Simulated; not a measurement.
# ZrS2, response to strain

The parent structure is ZrS$_{2}$ in the CdI2 type structure (space group P-3m1, No. 164; layered, stacked along the Cartesian z axis).

```
ZrS2
1.0
    3.57808     0.00000     0.00000
   -1.78904     3.09871     0.00000
    0.00000     0.00000     5.54013
Zr S
1 2
Direct
  0.00000   0.00000   0.00000
  0.33333   0.66667   0.26473
  0.66667   0.33333   0.73527
```

Cartesian axes are those of the cell as printed.

Strains are applied to the cell and any free atomic positions relax.

Computed with an electronic-structure code, PBEsol-D3(BJ), PAW, cutoff 420 eV, scalar-relativistic without spin-orbit coupling.

```
uniaxial strain ε_zz (%)  band gap (eV)
------------------------  -------------
-3                                 0.12
-2.5                                  ?
-2                                 0.18
-1.5                               0.21
-1                                 0.23
-0.5                               0.26
0                                  0.29
```

Fit E_g = E₀ + Dε (ε in %) to the rows shown and predict the withheld row.

Least squares on the printed values gives E₀ = 0.29 eV, D = 55.7 meV per % of strain (largest residual 0.00 eV); this predicts 0.15 eV, and the run gives 0.15 eV, in agreement.

Stability against distortions was not tested. A zero or small gap of ZrS2 can be the functional's error rather than a property of the material.
